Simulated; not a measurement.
Related cells compared by their band gap.

Cell A: ZnO (wurtzite, P6₃mc), 4 atoms in the cell, k-point mesh 12×12×8 on the run's own vectors.
ZnO is taken in the hexagonal space group P6₃mc (No. 186), the wurtzite structure, Pearson symbol hP4. Conventional cell: a = 3.280 Å, b = 3.280 Å, c = 5.294 Å, α = 90.00°, β = 90.00°, γ = 120.00°. Zn on 2b sees 4 O at 1.999–2.007 Å (tetrahedral). O on 2b has 4 Zn at 1.999–2.007 Å (tetrahedral). (Neighbours: up to the widest gap in distance over summed covalent radii, below 1.35, at either atom; cation-cation and far metal-metal contacts left out.)

Cell B: TiO2 (anatase, I4₁/amd), 6 atoms in the cell; spin state with PBE: run without spin, k-point mesh 10×10×10 on the run's own vectors.
```cif
data_O4Ti2
_chemical_formula_sum 'Ti2 O4'
_space_group_name_H-M_alt 'P 1'
_space_group_IT_number 1
_cell_length_a 3.79850
_cell_length_b 3.79850
_cell_length_c 5.54546
_cell_angle_alpha 110.029
_cell_angle_beta 110.029
_cell_angle_gamma 90.000
loop_
_space_group_symop_operation_xyz
  'x, y, z'
loop_
_atom_site_label
_atom_site_type_symbol
_atom_site_fract_x
_atom_site_fract_y
_atom_site_fract_z
_atom_site_occupancy
Ti1 Ti 0.75000 0.25000 0.50000 1
Ti2 Ti 0.00000 0.00000 0.00000 1
O1 O 0.20641 0.20641 0.41282 1
O2 O 0.95641 0.45641 0.91282 1
O3 O 0.54359 0.04359 0.08718 1
O4 O 0.79359 0.79359 0.58718 1
```

Cell C: TiO2 (rutile, P4₂/mnm), 6 atoms in the cell; spin state with PBE: run without spin, k-point mesh 12×8×8 on the run's own vectors.
```xyz
6
Lattice="0.0000 0.0000 2.9637 4.6436 0.0000 0.0000 0.0000 4.6436 0.0000" Properties=species:S:1:pos:R:3 pbc="T T T"
Ti     2.3218     2.3218     0.0000
Ti     0.0000     0.0000     1.4818
O      3.2267     3.2267     1.4818
O      1.4168     1.4168     1.4818
O      3.7386     0.9049     0.0000
O      0.9049     3.7386     0.0000
```

Computed with an electronic-structure code (plane waves, PAW), its PAW set soft_1, cutoff 420 eV, 500 eV for r2SCAN. The structures are at rest with PBE; other levels are single points on them. Neutral cells; Fermi-Dirac smearing of at most 0.05 eV in the solids, energies taken to zero width. The lattices are those relaxed with PBE, so at other levels the solids can be strained, which adds to the spread. The structures are the rest points that the relaxations reached, not proven lowest. A dispersion term ran beside these levels; it doesn't touch the electrons. Gaps are highest filled to lowest empty Kohn-Sham level on the run's k-point mesh, states of defects and surfaces included; edges off the mesh make the true gap smaller, and under 0.08 eV counts as none; a gap is called direct where the least direct separation is within 0.02 eV of it.

Predict the band gap (eV) of each cell with PBE.


```json
[
 {"system": "A", "PBE": "0.74 (direct)"},
 {"system": "B", "PBE": "2.14 (indirect)"},
 {"system": "C", "PBE": "1.86 (direct)"}
]
```

With PBE the value is lowest for A and highest for B.

And at the other levels?


| cell | r2SCAN |
|---|---|
| A | 1.17 (direct) |
| B | 2.52 (indirect) |
| C | 2.19 (direct) |

With r2SCAN the value is lowest for A and highest for B.

The program is an electronic-structure code.
